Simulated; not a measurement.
Runs on several systems. Levels: (1) DFT, LDA, plane waves, the program's default PAW files; (2) DFT, PBEsol, plane waves, the program's default PAW files; (3) DFT, PBE, plane waves, the program's default PAW files; (4) DFT, r2SCAN, plane waves, the program's default PAW files; (5) DFT, PBEsol, plane waves, the program's default PAW files, spin-polarised. Common settings: task = single point, kind of files = paw, scf.occupations.method = fermi_dirac, output.forces = true, binding of workers (--pin) = off, k-point pools (--kpoint-pools) = 1, memory maximum (--max-ram) = 8GiB, accuracy = medium (default), basis.precision = auto (default), scf.eigensolver.kind = auto (default), scf.mixing.algorithm = auto (default), scf.mixing.preconditioner = auto (default), scf.lower_state_search = light (default).

One run each, counts alone.

```csv
no.,system,kind,level,kpoints.mp_grid.grid,hamiltonian.xc,scf.occupations.width,magnetization.spin_polarized,cell edges (Å),k-points after symmetry,bands at the start,electrons,layout,applications of H to a band
1,"ZrFeF6, atoms displaced (from the phase in space group 148, mp-562418) (F6FeZr), 8 atoms, spin-polarised from a ferromagnetic start (4 μB on Fe)","compound, bulk, spin-polarised",(1),4×4×4,lda,0.05 eV,true,5.6×5.6×5.6,36,45,70,4 threads,105920
2,"Rb2Te3, atoms displaced (from the phase in space group 62, mp-2095) (Rb8Te12), 20 atoms","compound, long cell",(2),1×2×4,pbesol,0.05 eV,not set,16.2×10.8×4.8,6,152,264,4 threads,15872
3,"Au (from the phase in space group 2, mp-1238808), 2 atoms","metal, bulk",(2),8×8×6,pbesol,0.1 eV,not set,2.8×2.8×5.2,196,23,38,4 threads,69173
4,"P3N5 (from the phase in space group 15, mp-567907) (N10P6), 16 atoms","compound, bulk",(1),6×6×4,lda,0.05 eV,not set,5.0×5.0×9.2,47,56,80,4 threads,49843
5,"Fe2Ge (from the phase in space group 194, mp-20432) (Fe4Ge2), 6 atoms, spin-polarised from a ferromagnetic start (4 μB on Fe)","compound, bulk, spin-polarised",(1),6×6×6,lda,0.05 eV,true,4.1×4.1×5.0,28,65,92,4 threads,93488
6,"Te, long cell, atoms displaced (from the phase in space group 152, mp-19) (Te12), 12 atoms","compound, long cell",(3),6×6×1,pbe,0.05 eV,not set,4.6×4.6×23.6,20,108,192,4 threads,35611
7,"AlH3, primitive cell, atoms displaced (from the phase in space group 227, mp-1106356) (H12Al4), 16 atoms","compound, bulk",(4),4×4×4,r2scan,0.05 eV,not set,6.3×6.3×6.3,36,28,24,4 threads,16878
8,"TmAs, atoms displaced (from the phase in space group 225, mp-1101), 2 atoms, spin-polarised from a ferromagnetic start (2 μB on Tm)","compound, bulk, spin-polarised",(5),6×6×6,pbesol,0.05 eV,true,4.0×4.0×4.0,112,24,38,4 threads,268477
```

Changes, each made alone in every run:
A. scf.eigensolver.kind: auto (default) → davidson; scf.eigensolver.max_subspace_factor: not set → 2
B. scf.eigensolver.kind: auto (default) → davidson; scf.eigensolver.max_subspace_factor: not set → 6

Problem. For which of these systems does each change cut the applications of H to a band by over a quarter (and by three or more), and for which does it raise them so?

Solution. 
- A helps for no system and costs for 1, 2, 3, 4, 5, 6, 7; within the bar: 8. Ratios by kind (compound, bulk, spin-polarised: 1.2 to 1.7).
- B helps for no system and costs for 1, 2, 3, 5, 6, 7, 8; within the bar: 4. Ratios by kind (compound, bulk, spin-polarised: 1.3 to 1.6).

```tsv
no.	before	A (ratio)	B (ratio)
1	105920	156680 (1.5)	138022 (1.3)
2	15872	24782 (1.6)	20774 (1.3)
3	69173	95181 (1.4)	91818 (1.3)
4	49843	66659 (1.3)	61302 (1.2)
5	93488	155951 (1.7)	152413 (1.6)
6	35611	58617 (1.6)	50247 (1.4)
7	16878	25954 (1.5)	21414 (1.3)
8	268477	320357 (1.2)	344811 (1.3)
```

Pairs with a ratio agree in their result (bars such as 1.0 meV/atom in energy, 10 meV/Å in forces (largest component), 0.020 μB/atom in magnetization, 0.020 μB/atom in absolute magnetization). An iteration's cost differs between solvers, so these counts don't give the time.

Keys are those of the program.
